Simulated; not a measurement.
Start from Na in the bcc (W type) structure (space group Im-3m, No. 229; a = 4.1707 Å).

Modification: a hydrostatic pressure of 22.5 GPa.

Levels (PAW): PBEsol (420 eV, no spin-orbit coupling); r2SCAN (500 eV, spin-orbit coupling left out).

The geometry is relaxed with PBEsol.

| Item | Value |
|---|---|
| PBEsol pressure | 22.5 GPa |

Predict the pressure from r2SCAN.

The pressure rises by 1.8 GPa (22.5 GPa → 24.3 GPa).

Single points use the geometry relaxed with PBEsol. Their cutoffs differ, which shifts pressures a little. Load acts through the strain it causes; cell and atoms are relaxed under it. Whether these cells are dynamically stable was not tested. Competing high-pressure phases were not computed.
